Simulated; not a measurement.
## Step by step: energy of one form of NaF over another

Consider the energy of one form of NaF over another. The value is E(A) − E(B), in meV per atom.

A: NaF (zinc blende, F-43m), 2 atoms in the cell; this is a structure built by hand that this text hasn't matched to a measured one.
```yaml
crystal:
  lattice:
    - [0.00000, 2.57642, 2.57642]
    - [2.57642, 0.00000, 2.57642]
    - [2.57642, 2.57642, 0.00000]
  atoms:
    - { symbol: Na, position: [0.00000, 0.00000, 0.00000] }
    - { symbol: F, position: [0.25000, 0.25000, 0.25000] }
```

B: NaF (P6₃/mmc), 4 atoms in the cell; this is a structure built by hand that this text hasn't matched to a measured one.
```xyz
4
Lattice="3.9421 0.0000 0.0000 -1.9711 3.4140 0.0000 0.0000 0.0000 4.6556" Properties=species:S:1:pos:R:3 pbc="T T T"
Na     0.0000     2.2760     0.2910
F      1.9711     1.1380     0.2910
Na     1.9711     1.1380     2.6188
F      0.0000     2.2760     2.6188
```

The program with PAW potentials; structures come from PBE relaxations, nuclei static, no net charge. The program runs with its default PAW set. Other levels take these structures. The lattices are those relaxed with PBE, so at other levels the solids can be strained, which adds to the spread. A dispersion term (D3(BJ), or D4 for r2SCAN) was computed beside these levels and is taken off wherever the name lacks it. No phonons were computed, so the higher form may be unstable once its symmetry is let go.

Total energies of the cells in eV, at zero smearing width. They compare only within one column; the weights balance every element.

| cell | atoms | weight | r2SCAN | r2SCAN+D4 |
|---|---|---|---|---|
| A: NaF (zinc blende) | 2 | +2 | -2301.08703 | -2301.11914 |
| B: NaF (P6₃/mmc) | 4 | −1 | -4602.45905 | -4602.52775 |

r2SCAN: 2 × (-2301.08703) − (-4602.45905) = 0.285 eV; dividing by 4 atoms gives 71 meV/atom.

r2SCAN+D4: 2 × (-2301.11914) − (-4602.52775) = 0.289 eV; dividing by 4 atoms gives 72 meV/atom.

What follows from the r2SCAN value: Against the thermal energy at 300 K, k_BT = 25.9 meV, the difference of 71.2 meV per atom is 2.7 k_BT. To turn the order at 1000 K, where k_BT = 86.2 meV, the higher one would need 0.83 k_B per atom more entropy.
